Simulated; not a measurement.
Band offsets of BeTe less GaP at a (110) junction, both in the zinc blende type on the lattice of GaP, plain interfaces, from a 7/7 superlattice relaxed at PBE. Every level ran on that geometry; hybrids on coarser meshes.

Values marked by level come from PBE (plane waves to 420 eV, PAW); r2SCAN (plane waves to 500 eV, PAW); HSE06 (plane waves to 420 eV, PAW); HSE06 with spin-orbit coupling (plane waves to 420 eV, PAW). Geometries and values that name no level are of the first. Values not marked SOC have no spin–orbit coupling. Its k-point mesh 6×5×1, Fermi–Dirac width 0.01 eV. HSE06 ran on meshes of its own (5×4×5, 4×3×1, 4×3×4); its edges and gaps are taken over the mesh and over extra points off it, mostly where PBE has its edges.

```tsv
level	valence offset (eV)	conduction offset (eV)	alignment
PBE	+0.25	+0.26	type II
r2SCAN	+0.28	+0.29	type II
HSE06 edges, PBE line-up	?	?	?
HSE06	?	?	–
HSE06+SOC	?	?	?
```

### Question
Fill in the missing entries.

### Answer

- HSE06 edges, PBE line-up, valence offset (eV): +0.24
- HSE06 edges, PBE line-up, conduction offset (eV): +0.15
- HSE06 edges, PBE line-up, alignment: type II
- HSE06, valence offset (eV): +0.31
- HSE06, conduction offset (eV): +0.22
- HSE06+SOC, valence offset (eV): +0.55
- HSE06+SOC, conduction offset (eV): +0.19
- HSE06+SOC, alignment: type II

Against the last row, PBE's valence offset differs by -0.30 eV and its conduction offset by +0.07 eV (PBE less that row).
